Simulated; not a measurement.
The reference is BeSe in the zinc blende structure (space group F-43m, No. 216).

BeSe is taken in the cubic space group F-43m (No. 216), the zinc blende structure, Pearson symbol cF8. Lattice parameters: a = b = c = 5.1289 Å, α = β = γ = 90.00°. Se on 4c is coordinated by 4 Be at 2.221 Å (tetrahedral). Be on 4a sees 4 Se at 2.221 Å (tetrahedral). (Neighbours: up to the widest gap in distance over summed covalent radii, below 1.35, at either atom; cation-cation and far metal-metal contacts left out.)
(The calculation used a cell of 2 atoms; values per cell refer to that cell.)

The other end (x = 1) is BeS in the zinc blende structure (space group F-43m, No. 216): 14.15 Å³/atom, gap 2.91 eV.

All numbers come from PBEsol/PAW, no SOC.

For the base:

| Property | Value |
|---|---|
| Band gap | 2.47 eV |
| Valence-band top at Γ | 0.00, 0.00, 0.00 eV |
| Volume per atom | 16.86 Å³ |

Modification: S replaces 33.3 % of the Se, ordered in a cell of 6 atoms (starting symmetry P3m1) and fully relaxed.

Starting cell:

```xyz
6
Lattice="-2.5178 0.0000 -2.5178 2.5178 -2.5178 0.0000 -5.0356 -5.0356 5.0356" Properties=species:S:1:pos:R:3 pbc="T T T"
Se    -3.7767    -3.7767     3.7767
S     -1.2589    -3.7767     1.2589
Se    -1.2589    -1.2589    -1.2589
Be     0.0000     0.0000     0.0000
Be    -2.5178    -5.0356     2.5178
Be    -2.5178    -2.5178     0.0000
```

Task: What happens to the band gap, valence-band top at Γ, volume per atom and mixing energy?

Result: The band gap decreases by 0.08 eV to 2.39 eV; the valence-band top at Γ (three highest levels, from the VBM) becomes 0.00, 0.00, -0.23 eV (base: 0.00, 0.00, 0.00 eV); the volume per atom falls by 0.92 Å³ to 15.94 Å³; the mixing energy amounts to +15 meV/atom.

These are small ordered cells, not random alloys; other orderings at the same x differ. Stability against distortions was not tested.
